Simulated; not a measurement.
Spinel ZnAl2O4, treated with rVV10 (plane waves, PAW).

Numerical settings: plane-wave cutoff 520 eV, 8×8×8 k mesh, Fermi–Dirac smearing 0.01 eV, scalar-relativistic PAW data made under PBE.

The cell is scaled about its equilibrium volume:

Shape and atoms are relaxed at each volume.

```csv
V (Å³/atom),P (GPa),direct gap at Γ (eV)
9.409,8.42,4.033
9.605,3.99,3.876
9.801,0.00,3.723
9.997,-3.60,3.574
10.193,-6.83,3.430
```

A straight line through the gaps at Γ against ln V gives a volume deformation potential dE_g(Γ)/d ln V of -7.5 eV: the gap at Γ widens under compression.

Note: the bulk modulus comes from volumes at which shape and atoms were relaxed.
